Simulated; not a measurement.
**F on the (100) surface of silicon (2x1 dimers with F on every atom; a constructed slab, bottom: monofluoride dimers), one in a cell of 60 Å², started at the site 'top F'**

The numbers are results of r2SCAN, at the PBE geometry and the start's symmetry (plane waves to 500 eV, PAW), not measurements.

Slab: 41 atoms, 12.3 Å thick at the start with caps and adatoms under the adsorbate (thin: gaps and levels are the slab's own); k 3x3x1, smearing 0.01 eV, dipole-corrected; single point; on the structure that PBE left under its start's symmetry; spin-polarised, ending with about 1.0 μB a cell; orders that need a larger cell were not tried, no spin-orbit, no U, no dispersion correction. The program's check for a lower electronic state was not made. At the end it is bonded to Si. In PBE it is, or lies within 0.03 eV of, the lowest of the starts that converged; the order may differ at this level.

- energy of the end state, in which the adsorbate broke or entered a bond of the host, against ½ F2(g) at the same level: -3.11 eV
- change of the step from the bottom to the top vacuum level, against the clean slab: -0.018 eV
- height of the binding atom over the mean of the host atoms within 0.3 Å of the top one (here F atoms of the surface's own layer, not Si): -0.040 Å
- magnetic moment of the cell: 1.00 μB
- note: in the relaxation the adsorbate left its starting site by 0.6 Å

A negative adsorption energy means that the adsorbate is more stable on the surface than in its reference.
